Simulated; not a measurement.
Results of HSE06-D3(BJ) (PAW) for antifluorite K2O.

Numerical settings: plane-wave cutoff 460 eV, 8×8×8 k mesh, Fermi–Dirac smearing 0.01 eV, scalar-relativistic PAW data made under PBE.

Pressure at four volumes; x = ln(V/20.230 Å³). One pressure is withheld.

```json
[
 {"V (Å³/atom)": "19.218", "x": "-0.0513", "P (GPa)": "2.123"},
 {"V (Å³/atom)": "20.230", "x": "0.0000", "P (GPa)": "0.000"},
 {"V (Å³/atom)": "20.736", "x": "0.0247", "P (GPa)": "-0.863"},
 {"V (Å³/atom)": "21.294", "x": "0.0513", "P (GPa)": "?"}
]
```

Problem. Pass a parabola P(x) through the three rows shown, estimate the bulk modulus and its pressure derivative near zero pressure, and predict the withheld pressure.

Solution. Slopes between the rows: (0.000 − (2.123))/(0.0000 − (-0.0513)) = -41.38 and (-0.863 − (0.000))/(0.0247 − (0.0000)) = -34.94 GPa. Their difference over the span 0.0760 is c = 6.44/0.0760 = 84.7 GPa, so P(x) = 2.123 + (-41.38)(x − (-0.0513)) + 84.7 (x − (-0.0513))(x − (0.0000)). At the middle row B = −dP/dx = −[-41.38 + 84.7 × 0.0513] = 37.0 GPa, and B′ = dB/dP = 2c/B = 4.6. At x = 0.0513 the parabola gives -1.677 GPa; the run gives -1.691 GPa. The Birch–Murnaghan fit to the energies at all volumes has B0 = 36.9 GPa and B′ = 4.4.
